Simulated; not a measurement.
Unnamed-code run on BaLaMnInO6 (F-43m, 10 atoms in the cell): self-consistent single point.

Level of theory: HSE06, default PAW files made with PBE (plane waves; the unnamed code).

```yaml
crystal:
  lattice:
    - [0.00000, 4.06385, 4.06385]
    - [4.06385, 0.00000, 4.06385]
    - [4.06385, 4.06385, 0.00000]
  atoms:
    - { symbol: Ba, position: [0.00000, 0.00000, 0.00000] }
    - { symbol: La, position: [0.50000, 0.50000, 0.50000] }
    - { symbol: Mn, position: [0.75000, 0.75000, 0.75000], spin: 4.0 }
    - { symbol: In, position: [0.25000, 0.25000, 0.25000] }
    - { symbol: O, position: [0.51265, 0.98735, 0.51265] }
    - { symbol: O, position: [0.98735, 0.51265, 0.51265] }
    - { symbol: O, position: [0.98735, 0.51265, 0.98735] }
    - { symbol: O, position: [0.51265, 0.98735, 0.98735] }
    - { symbol: O, position: [0.51265, 0.51265, 0.98735] }
    - { symbol: O, position: [0.98735, 0.98735, 0.51265] }
```
(The spins are starting values, not results.)

Reference input (self-consistent single point, DFT, HSE06, plane waves, default PAW files made with PBE): basis.ecutwfc = 420 eV; kpoints.mp_grid.grid = 3 3 3; hamiltonian.xc = hse06; hamiltonian.pseudopotentials = {kind: paw} (the program's default PAW files); magnetization.spin_polarized = true; scf.occupations.method = fermi_dirac; scf.occupations.width = 0.01 eV. This run's input differs from it in these lines:

Unnamed-code input:
```diff
@@ -20,3 +20,3 @@
 kpoints:
-  mp_grid: { grid: [3, 3, 3] }
+  mp_grid: { grid: [3, 3, 3], shift: [0.5, 0.5, 0.5] }
 hamiltonian:
```

Log, with long lists cut:

```
   [... inner SCF lines left out ...]
SCF 1 stopped early in 12 iterations: F = -25108.927051 eV  dr2 = 1.07e-4
Functional: x = pbe(κ = 0.804, μ = 0.2195149727645171) + 0.25 (exact − pbe) at short range (hse, ω = 0.20786987370883472 Å⁻¹), c = pbe(β = 0.06672455060314922); HSE06 as pw.x's `hse` composes it (authors' and Libxc's form: `xc: wpbeh`)
Exchange kernel: α = 0.2500, screened, ω = 0.2079 Å⁻¹, Wigner–Seitz truncation, v(0) = 1035.5315 eV·Å³, q-mesh 3×3×3, nearest image of the exchange supercell L = 17.24 Å, pair-density grid 24×24×24, without the augmentation charges, whose exchange [...]
   [... lines left out ...]
hybrid outer 2: dexx = +8.602e-6 eV, tail = 2.49e-7 eV, Δε = 1.23e-2 eV (about 3.94e-4 eV left of the loop's levels), ΔF = 1.16e-2 eV/Å (tail 1.68e-3)
Exchange kernel: α = 0.2500, screened, ω = 0.2079 Å⁻¹, Wigner–Seitz truncation, v(0) = 1035.5315 eV·Å³, q-mesh 3×3×3, nearest image of the exchange supercell L = 17.24 Å, pair-density grid 24×24×24, without the augmentation charges, whose exchange [...]
SCF 4 converged in 5 iterations: F = -25120.045507 eV  dr2 = 4.25e-10
hybrid outer 3: dexx = +2.621e-8 eV, tail = 1.17e-9 eV, Δε = 3.00e-4 eV (about 3.08e-5 eV left of the loop's levels), ΔF = 1.38e-4 eV/Å (tail 8.23e-5)
Stability not checked (fock_operator)
hybrid SCF converged: 3 outer / 23 inner (+12 warm-up), last move |dexx| = 2.62e-8 eV, tail = 1.17e-9 eV
Magnetization: 3.0000 μB (44.0000 up, 41.0000 down)
Absolute magnetization: 3.5543 μB (∫|ρ↑−ρ↓|, with the PAW one-centre terms)
Spin contamination: 0.0803 ħ² per cell (⟨S²⟩ above its minimum at these occupations)
Per-site moments (μB) at R_I (Å): [(0.004346222424549495, 1.186108835661752), (0.0069052443777916665, 1.186108835661752), (2.677504073046327, 0.7957579037512497), (-0.007967560002258699, 0.8805806337487498), (-0.008557153846580082, [...]
   [... lines left out ...]
Free energy (F): -25120.045507 eV
Fermi energy:    10.507199 eV
   [... lines left out ...]
  atom  10  O     -0.00212744    -0.00212744    -0.40300294
--- Stress (GPa, compression-positive) ---
       -8.429033      -0.038332      -0.038332
       -0.038332      -8.429033      -0.038332
       -0.038332      -0.038332      -8.429033
  P = ⅓ Tr σ = -8.4290 GPa (-84.290 kbar)
  The stress holds the Pulay correction. Without it, at fixed plane waves, as pw.x and ABINIT print it: P = -8.8749 GPa
```

The run converged, with 35 iterations in all over 4 SCF loops. 

The starting cell comes from a database of computed structures (which also holds hypothetical and non-ambient phases and stackings), without a prior relaxation at this level. Its lattice was rescaled by a random factor within 2.5 % of one. With one magnetic atom in the cell only a parallel order is possible. The unnamed code's pressure includes its estimate of the finite-basis (Pulay) stress.

The mesh has a lower symmetry than the crystal, so small forces and shears that the space group forbids can appear.

Cost on one core of a shared machine: roughly 5 min.
